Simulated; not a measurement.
The reference is GaP in the zinc blende structure (space group F-43m, No. 216).

```
GaP
1.0
    0.00000     2.75299     2.75299
    2.75299     0.00000     2.75299
    2.75299     2.75299     0.00000
Ga P
1 1
Direct
  0.00000   0.00000   0.00000
  0.25000   0.25000   0.25000
```

Cartesian axes are those of the cell as printed.

Calculations: PBE (PAW; 420 eV plane waves; no SOC).

For the base:

The valence-band top at Γ is 0.00, 0.00, 0.00 eV and the smallest direct gap is 1.58 eV.

Modification: compressive biaxial strain of 3.00 % in the plane normal to [001], as in epitaxy on a mismatched substrate; the out-of-plane cell vector and the atoms relax.

### Question
Predict the new valence-band top at Γ, smallest direct gap and out-of-plane strain.

### Answer
The valence-band top at Γ (three highest levels, from the VBM) becomes 0.00, 0.00, -0.34 eV (base: 0.00, 0.00, 0.00 eV); the smallest direct gap rises by 0.16 eV, from 1.58 eV to 1.74 eV; the out-of-plane strain is +2.49 %.

Stability against distortions was not tested. The real GaP has an indirect gap at ambient pressure; PBE orders its close-lying valleys differently.
